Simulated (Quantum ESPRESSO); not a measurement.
A self-consistent single point of Hf (P1, 4 atoms in the cell) with Quantum ESPRESSO

Computed with PBE, GBRV 1.5 ultrasoft (PBE) pseudopotentials (plane waves; Quantum ESPRESSO).

Input:

```fortran
&control
  calculation = 'scf'
  prefix = 'run'
  outdir = './tmp/'
  pseudo_dir = './'
  tprnfor = .true.
  tstress = .true.
/
&system
  ibrav = 0
  nat = 4
  ntyp = 1
  ecutwfc = 40
  ecutrho = 320
  occupations = 'smearing'
  smearing = 'gaussian'
  degauss = 0.019992
/
&electrons
  conv_thr = 1.0d-10
  mixing_beta = 0.3
/
ATOMIC_SPECIES
Hf   178.4900  hf_pbe_v1.uspp.F.UPF
ATOMIC_POSITIONS crystal
Hf    0.009940000    0.003690000   -0.000648000
Hf   -0.008674000   -0.009572000    0.498135000
Hf    0.326355000    0.666663000    0.251985000
Hf    0.672379000    0.339219000    0.750529000
K_POINTS automatic
8 8 2  0 0 0
CELL_PARAMETERS angstrom
   3.182162000     0.000000000     0.000000000
  -1.591081000     2.755833000     0.000000000
   0.000000000     0.000000000    10.238628000
```

Output (repeated stretches shortened):

```
     G-vector sticks info
     --------------------
     sticks:   dense  smooth     PW     G-vecs:    dense   smooth      PW
     Sum         805     397    121                58599    20645    3547

     bravais-lattice index     =            0
     lattice parameter (alat)  =       6.0134  a.u.
     unit-cell volume          =     605.9176 (a.u.)^3
     number of atoms/cell      =            4
     number of atomic types    =            1
     number of electrons       =        48.00
     number of Kohn-Sham states=           29
     kinetic-energy cutoff     =      40.0000  Ry
     charge density cutoff     =     320.0000  Ry
     scf convergence threshold =      1.0E-10
     mixing beta               =       0.3000
     number of iterations used =            8  plain     mixing
     Exchange-correlation= SLA  PW   PBE  PBE
                           (   1   4   3   4   0   0   0)

     crystal axes: (cart. coord. in units of alat)
               a(1) = (   1.000000   0.000000   0.000000 )
               a(2) = (  -0.500000   0.866025   0.000000 )
               a(3) = (   0.000000   0.000000   3.217507 )

     reciprocal axes: (cart. coord. in units 2 pi/alat)
               b(1) = (  1.000000  0.577350 -0.000000 )
               b(2) = (  0.000000  1.154701  0.000000 )
               b(3) = (  0.000000 -0.000000  0.310800 )

     ./hf_pbe_v1.uspp.F.UPF
     Pseudo is Ultrasoft + core correction, Zval = 12.0
     Using radial grid of  921 points,  8 beta functions with:
     Q(r) pseudized with  6 coefficients,  rinner =    1.200   1.200   1.200
                                                       1.200   1.200   1.200
                                                       1.200

     atomic species   valence    mass     pseudopotential
     Hf               12.00   178.49000     Hf( 1.00)

     No symmetry found

   Cartesian axes

     site n.     atom                  positions (alat units)
         1        Hf     tau(   1) = (   0.0080950   0.0031956  -0.0020849  )
         2        Hf     tau(   2) = (  -0.0038880  -0.0082896   1.6027528  )
         3        Hf     tau(   3) = (  -0.0069765   0.5773471   0.8107635  )
         4        Hf     tau(   4) = (   0.5027695   0.2937723   2.4148322  )

     number of k points=    68  Gaussian smearing, width (Ry)=  0.0200
                       cart. coord. in units 2pi/alat
        k(    1) = (   0.0000000   0.0000000   0.0000000), wk =   0.0156250
        k(    2) = (   0.0000000   0.0000000  -0.1553998), wk =   0.0156250
        k(    3) = (   0.0000000   0.1443376   0.0000000), wk =   0.0312500
   [... 65 lines left out ...]

     Dense  grid:    58599 G-vectors     FFT dimensions: (  36,  36, 120)

     Smooth grid:    20645 G-vectors     FFT dimensions: (  25,  25,  80)

     Initial potential from superposition of free atoms

     starting charge      40.0000, renormalised to      48.0000

     negative rho (up, down):  5.188E-01 0.000E+00

     Self-consistent Calculation

     iteration #  1     ecut=    40.00 Ry     beta= 0.30
     Davidson diagonalization with overlap
     ethr =  1.00E-02,  avg # of iterations =  2.0

     negative rho (up, down):  4.780E-01 0.000E+00

     total energy              =    -637.08641462 Ry
     estimated scf accuracy    <       9.25782149 Ry

     iteration #  2     ecut=    40.00 Ry     beta= 0.30
     Davidson diagonalization with overlap
     ethr =  1.00E-02,  avg # of iterations =  1.0

     negative rho (up, down):  4.359E-01 0.000E+00

     total energy              =    -635.16317931 Ry
     estimated scf accuracy    <       3.09372391 Ry

     iteration #  3     ecut=    40.00 Ry     beta= 0.30
     Davidson diagonalization with overlap
     ethr =  6.45E-03,  avg # of iterations =  2.0

     negative rho (up, down):  4.367E-01 0.000E+00

     total energy              =    -635.71012582 Ry
     estimated scf accuracy    <       3.02562314 Ry

   [... 12 blocks of this kind left out ...]

     iteration # 16     ecut=    40.00 Ry     beta= 0.30
     Davidson diagonalization with overlap
     ethr =  1.76E-12,  avg # of iterations =  4.6

     negative rho (up, down):  4.508E-01 0.000E+00

     total energy              =    -635.84666403 Ry
     estimated scf accuracy    <          2.0E-10 Ry

     iteration # 17     ecut=    40.00 Ry     beta= 0.30
     Davidson diagonalization with overlap
     ethr =  4.19E-13,  avg # of iterations =  2.0

     negative rho (up, down):  4.508E-01 0.000E+00

     End of self-consistent calculation

          k = 0.0000 0.0000 0.0000 (  2547 PWs)   bands (ev):

   -47.1836 -47.1548 -47.1416 -47.1097 -16.2831 -15.9042 -15.8550 -15.5755
   -15.5718 -15.5328 -15.5310 -15.4929 -15.4915 -15.4490 -15.4475 -15.4456
     7.3346   9.2203   9.2884  10.9567  14.6487  14.8546  15.1910  15.6866
    15.6900  15.8072  15.8119  16.0612  16.2628

          k = 0.0000 0.0000-0.1554 (  2558 PWs)   bands (ev):

   -47.1790 -47.1667 -47.1307 -47.1132 -16.1689 -16.1668 -15.5894 -15.5673
   -15.5625 -15.5607 -15.5546 -15.5502 -15.4750 -15.4726 -15.4578 -15.4551
     7.8702   7.8855  10.5681  10.5756  14.6629  14.7135  15.5405  15.6051
    15.8567  15.8664  15.8822  15.8881  16.1399

   [... 66 blocks of this kind left out ...]

     the Fermi energy is    14.5714 ev

!    total energy              =    -635.84666403 Ry
     estimated scf accuracy    <          3.1E-11 Ry
     smearing contrib. (-TS)   =      -0.01360637 Ry
     internal energy E=F+TS    =    -635.83305766 Ry

     The total energy is F=E-TS. E is the sum of the following terms:
     one-electron contribution =     -76.05236377 Ry
     hartree contribution      =      55.14235975 Ry
     xc contribution           =    -302.88745350 Ry
     ewald contribution        =    -312.03560014 Ry

     convergence has been achieved in  17 iterations

     negative rho (up, down):  4.508E-01 0.000E+00

     Forces acting on atoms (cartesian axes, Ry/au):

     atom    1 type  1   force =    -0.00181376    0.00009625    0.00089521
     atom    2 type  1   force =     0.00006301    0.00207227    0.00426377
     atom    3 type  1   force =     0.00166711   -0.00074142   -0.00476693
     atom    4 type  1   force =     0.00008365   -0.00142709   -0.00039204

     Total force =     0.007405     Total SCF correction =     0.000012

     negative rho (up, down):  4.508E-01 0.000E+00
          total   stress  (Ry/bohr**3)                   (kbar)     P=        6.18
   0.00006186  -0.00000916  -0.00000118            9.10       -1.35       -0.17
  -0.00000916   0.00007043   0.00000097           -1.35       10.36        0.14
  -0.00000118   0.00000097  -0.00000620           -0.17        0.14       -0.91

   JOB DONE.
```

The run converged in 17 iterations.

The starting cell was generated: these elements placed on a structure prototype, without a prior relaxation; it need not be a known phase or ordering of this composition. Its atoms were displaced at random from the sites of space group no. 194.

Cost on one core of a shared machine: roughly 3 min.
